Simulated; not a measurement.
A periodic model of amorphous Zr20O45P2:

```yaml
crystal:
  lattice:
    - [9.58200, -0.20710, -0.12823]
    - [-0.20710, 9.29759, 0.07779]
    - [-0.12823, 0.07779, 9.79555]
  atoms:
    - { symbol: Zr, position: [0.37152, 0.18075, 0.84797] }
    - { symbol: Zr, position: [0.80113, 0.51156, 0.05720] }
    - { symbol: Zr, position: [0.66767, 0.87931, 0.34481] }
    - { symbol: Zr, position: [0.46501, 0.58316, 0.94397] }
    - { symbol: Zr, position: [0.15943, 0.60575, 0.21624] }
    - { symbol: Zr, position: [0.69870, 0.74557, 0.72379] }
    - { symbol: Zr, position: [0.82785, 0.58295, 0.42887] }
    - { symbol: Zr, position: [0.35710, 0.95219, 0.10987] }
    - { symbol: Zr, position: [0.47951, 0.48899, 0.26978] }
    - { symbol: Zr, position: [0.05109, 0.84770, 0.52650] }
    - { symbol: Zr, position: [0.03051, 0.03665, 0.84598] }
    - { symbol: Zr, position: [0.10977, 0.43359, 0.87071] }
    - { symbol: Zr, position: [0.28565, 0.82159, 0.79179] }
    - { symbol: Zr, position: [0.58474, 0.06089, 0.61649] }
    - { symbol: Zr, position: [0.06500, 0.26006, 0.51807] }
    - { symbol: Zr, position: [0.75936, 0.23365, 0.28673] }
    - { symbol: Zr, position: [0.95802, 0.87131, 0.16183] }
    - { symbol: Zr, position: [0.72754, 0.08513, 0.97086] }
    - { symbol: Zr, position: [0.42896, 0.67368, 0.52626] }
    - { symbol: Zr, position: [0.80843, 0.35793, 0.70738] }
    - { symbol: O, position: [0.46196, 0.44056, 0.52051] }
    - { symbol: O, position: [0.16352, 0.23001, 0.86917] }
    - { symbol: O, position: [0.68320, 0.95103, 0.78079] }
    - { symbol: O, position: [0.57092, 0.30138, 0.28472] }
    - { symbol: O, position: [0.23776, 0.60531, 0.85172] }
    - { symbol: O, position: [0.07306, 0.84390, 0.75207] }
    - { symbol: O, position: [0.68910, 0.63099, 0.89788] }
    - { symbol: O, position: [0.74422, 0.54618, 0.62732] }
    - { symbol: O, position: [0.42572, 0.38138, 0.89407] }
    - { symbol: O, position: [0.90114, 0.46265, 0.87926] }
    - { symbol: O, position: [0.48063, 0.89434, 0.26195] }
    - { symbol: O, position: [0.04454, 0.07345, 0.61108] }
    - { symbol: O, position: [0.09802, 0.37069, 0.09994] }
    - { symbol: O, position: [0.59805, 0.55010, 0.11431] }
    - { symbol: O, position: [0.01602, 0.22850, 0.29924] }
    - { symbol: O, position: [0.47959, 0.67759, 0.73500] }
    - { symbol: O, position: [0.75831, 0.28369, 0.06476] }
    - { symbol: O, position: [0.50575, 0.08786, 0.99630] }
    - { symbol: O, position: [0.80869, 0.75180, 0.26371] }
    - { symbol: O, position: [0.84449, 0.78738, 0.55030] }
    - { symbol: O, position: [0.25088, 0.15528, 0.17863] }
    - { symbol: O, position: [0.57312, 0.84493, 0.54491] }
    - { symbol: O, position: [0.26016, 0.78577, 0.57454] }
    - { symbol: O, position: [0.28493, 0.27862, 0.65034] }
    - { symbol: O, position: [0.40424, 0.00844, 0.71995] }
    - { symbol: O, position: [0.23564, 0.99077, 0.92165] }
    - { symbol: O, position: [0.97868, 0.64555, 0.09609] }
    - { symbol: O, position: [0.32980, 0.53538, 0.11822] }
    - { symbol: O, position: [0.62258, 0.23922, 0.73073] }
    - { symbol: O, position: [0.01607, 0.10165, 0.07787] }
    - { symbol: O, position: [0.75616, 0.02154, 0.18142] }
    - { symbol: O, position: [0.03450, 0.63892, 0.40599] }
    - { symbol: O, position: [0.44492, 0.16805, 0.48742] }
    - { symbol: O, position: [0.60184, 0.63892, 0.38480] }
    - { symbol: O, position: [0.85314, 0.32520, 0.49592] }
    - { symbol: O, position: [0.87111, 0.17486, 0.82869] }
    - { symbol: O, position: [0.24799, 0.32661, 0.40852] }
    - { symbol: O, position: [0.70934, 0.07313, 0.44194] }
    - { symbol: O, position: [0.88299, 0.91636, 0.96034] }
    - { symbol: O, position: [0.41135, 0.79774, 0.97660] }
    - { symbol: O, position: [0.31717, 0.61141, 0.36091] }
    - { symbol: O, position: [0.82521, 0.45505, 0.26371] }
    - { symbol: O, position: [0.03385, 0.39755, 0.67307] }
    - { symbol: O, position: [0.02288, 0.94270, 0.34985] }
    - { symbol: O, position: [0.18060, 0.81753, 0.16608] }
    - { symbol: P, position: [0.10316, 0.21403, 0.16520] }
    - { symbol: P, position: [0.36657, 0.30183, 0.51751] }
```

Methods: PBE, scalar-relativistic without spin-orbit coupling; r2SCAN, scalar-relativistic without spin-orbit coupling; HSE06, scalar-relativistic without spin-orbit coupling. Neutral PBE cell, which sets geometry, pressure and energy: sampling: a 2×2×2 Γ-centred mesh; Fermi-Dirac width 0.02 eV; no spin polarisation. Exact exchange is cut at the faces of this 9 Å cell, which leaves hybrid gaps a finite-size error.

Preparation: random packing, a CHGNet melt and quench, and a DFT relaxation. O atoms were pushed apart under 1.9 Å during the dynamics, to hinder bonds among them. The hot cell started wider than the set density and was brought back towards it in steps. It is the lowest in DFT energy of 2 quenches. It is a model cell: composition and starting density were chosen by hand, and all elements were melted together. No dispersion term was used. Its density started from a set value of 4.96 and ended at 4.96 g/cm³. Cooling (nominally 450 K/ps over its main leg) ran many orders faster than in experiment, which tends to leave more defects and strain. Values belong to this one cell and scatter from quench to quench. The volume was held where the preparation left it and the shape relaxed.

Question: Give the pressure, the energy against reference phases and the spacing of the highest filled and lowest empty levels.

Answer: 
```json
{
 "Pressure on a 2×2×2 Γ-centred mesh": "0.94 GPa",
 "Largest force and stress component on that mesh (the relaxation ran on the zone centre alone)": "0.10 eV/Å and 1.0 GPa",
 "Energy relative to monoclinic ZrO2 + P2O5 (Fdd2) (lowest mix at this level among the phases computed, not always the ambient ones)": "11.1 kJ/mol of atoms",
 "Level gap on a 2×2×2 Γ-centred mesh (PBE)": "3.71 eV",
 "Level gap at the zone centre (PBE)": "3.81 eV",
 "Level gap at the zone centre (r2SCAN)": "4.28 eV",
 "Level gap at the zone centre (HSE06)": "5.37 eV",
 "Distance between the nearest levels spread over more than a fifth of the atoms or a third of the atoms of their main element (six at least) (PBE, zone centre)": "3.88 eV"
}
```

Question: At PBE and the zone centre, how localised are the states just below and above the Fermi level (participation number: the atoms over which a state spreads)?

Answer: The highest filled state is spread over 7.0 atoms' worth, largest on O64, with weights by element (charge in smoothed Voronoi cells) O 0.95, Zr 0.05, P 0.00. The lowest empty state is spread over 13.1 atoms' worth, largest on Zr6, with weights by element (charge in smoothed Voronoi cells) Zr 0.64, O 0.36, P 0.00.

At PBE the levels at the filled edge of the gap are localised (band-tail or defect states).

Cut-offs for bonds: Zr-Zr 3.41 Å, Zr-O 2.62 Å, Zr-P 2.88 Å, O-O 1.58 Å, O-P 2.08 Å, P-P 2.50 Å. Two cations that share two anions don't count as bonded, nor two that share one unless they lie closer than Zr-Zr 3.32 Å, Zr-P 2.80 Å, P-P 2.29 Å.

Added carriers, by PBE, scalar-relativistic without spin-orbit coupling run with an electronic-structure code on the zone centre alone. Charged cells keep the cell fixed and stand in a uniform background, with no image correction, at a width of 0.01 eV; where the count is odd the moment is locked at 1 μB, unless the neutral cell bore moments. Each starts from the undistorted neutral geometry alone. PBE's self-interaction favours spread-out carriers, so it can miss traps that a hybrid finds.

Question: What happens at PBE when the cell takes an extra electron and the atoms relax?

Answer: Relaxation lowers the charged cell by 0.30 eV. The largest moves are Zr6 0.17 Å, O36 0.15 Å, O42 0.15 Å, O40 0.14 Å. The level that holds the added charge spreads over 6.6 atoms' worth, most on Zr6 (weight 0.32): a partly localised carrier. Bonds formed: Zr3-O40. Made neutral again at that geometry, the cell lies +0.52 eV from the neutral start.

Question: What happens at PBE when the cell takes a hole and the atoms relax?

Answer: Relaxation lowers the charged cell by 0.13 eV. The largest moves are O35 0.15 Å, O52 0.13 Å, Zr17 0.10 Å, Zr10 0.10 Å. The level that was emptied spreads over 3.5 atoms' worth, most on O64 (weight 0.51): a localised (trapped) carrier, which neighbours of that atom can share. No bond crosses its cut-off with a change of over 0.15 Å (metal-metal contacts aside). Made neutral again at that geometry, the cell lies +0.57 eV from the neutral start.
